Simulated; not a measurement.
# (B,Al)N: AlBN₂

A 72-atom cell of (B,Al)N started in the wurtzite structure, site fractions B 0.500, Al 0.500, short-range order -0.07 in the first shell of the mixed sites (0 is random, a negative value favours unlike neighbours), space group P1 at the end.

These are PBE (plane waves to 420 eV, PAW) values and carry that method's errors. Scalar-relativistic, without spin–orbit coupling; PBE gaps are too small against experiment. Its k-point mesh 2×2×2, Fermi–Dirac width 0.01 eV.

- volume per atom = 8.36 Å³
- Al–N bonds = 1.874 Å on average, from 1.807 to 2.024 (72)
- B–N bonds = 1.614 Å on average, from 1.444 to 1.788 (68)
- check of the structure type = not passed: over a tenth of the atoms count other neighbours than the ideal type within 1.2 times their shortest bond (scaled by covalent radii), so no mixing enthalpy is given
- PBE gap over the mesh and listed points off it = 3.70 eV

```
CELL_PARAMETERS angstrom
      8.69908    -0.01675     0.05527
     -4.36417     7.47048    -0.03899
      0.05940    -0.01387     9.26970
ATOMIC_POSITIONS crystal
  Al 0.10394 0.21021 0.00449
  Al 0.09988 0.20932 0.49257
  Al 0.10329 0.56231 0.98292
  Al 0.10790 0.56080 0.51437
  B  0.18797 0.92576 0.01926
  B  0.10425 0.86892 0.46605
  B  0.44902 0.22515 0.01842
  Al 0.44884 0.22909 0.48490
  Al 0.44965 0.55590 0.00235
  Al 0.46108 0.56723 0.49551
  B  0.44806 0.89076 0.01273
  Al 0.44162 0.89928 0.49523
  B  0.77498 0.21543 0.00488
  B  0.77281 0.23889 0.50037
  B  0.75480 0.52712 0.99413
  B  0.79967 0.56114 0.49590
  Al 0.77250 0.88164 0.99533
  B  0.74543 0.92648 0.49742
  B  0.22107 0.10527 0.25108
  Al 0.21354 0.09512 0.75237
  Al 0.22705 0.44889 0.24886
  B  0.22007 0.44033 0.75892
  B  0.23336 0.78049 0.24485
  B  0.21615 0.78155 0.76267
  Al 0.56255 0.11407 0.23489
  Al 0.55161 0.11469 0.76217
  B  0.56826 0.46099 0.24874
  Al 0.56203 0.44696 0.75098
  B  0.56636 0.78478 0.25205
  Al 0.53925 0.78014 0.74846
  B  0.87927 0.10298 0.25177
  Al 0.88327 0.12164 0.73979
  Al 0.88913 0.44784 0.24689
  B  0.88413 0.44020 0.75133
  Al 0.89408 0.77869 0.24374
  B  0.90935 0.72948 0.76430
  N  0.09721 0.19252 0.20651
  N  0.12064 0.23987 0.69704
  N  0.12452 0.58377 0.18726
  N  0.10770 0.55407 0.72186
  N  0.15222 0.90671 0.17825
  N  0.09256 0.85215 0.70517
  N  0.43385 0.23958 0.19389
  N  0.43854 0.22050 0.68203
  N  0.47498 0.57395 0.20452
  N  0.42107 0.54394 0.69912
  N  0.43795 0.86712 0.18722
  N  0.40370 0.87742 0.69390
  N  0.80214 0.21717 0.17494
  N  0.78365 0.25200 0.67584
  N  0.75612 0.54163 0.16764
  N  0.80085 0.55855 0.68042
  N  0.77122 0.89984 0.19867
  N  0.75244 0.90482 0.65102
  N  0.20537 0.07698 0.42310
  N  0.24467 0.10447 0.95629
  N  0.22522 0.44751 0.44413
  N  0.22056 0.43895 0.93102
  N  0.21759 0.78648 0.41821
  N  0.24195 0.80897 0.94143
  N  0.58384 0.13097 0.43759
  N  0.55600 0.10926 0.97287
  N  0.59349 0.46844 0.42469
  N  0.55351 0.41568 0.95130
  N  0.57477 0.79928 0.42166
  N  0.53814 0.79286 0.94662
  N  0.86405 0.10960 0.42842
  N  0.87108 0.11772 0.93778
  N  0.87451 0.43464 0.44756
  N  0.85588 0.42236 0.93289
  N  0.91273 0.75460 0.43882
  N  0.84906 0.72610 0.91758
```
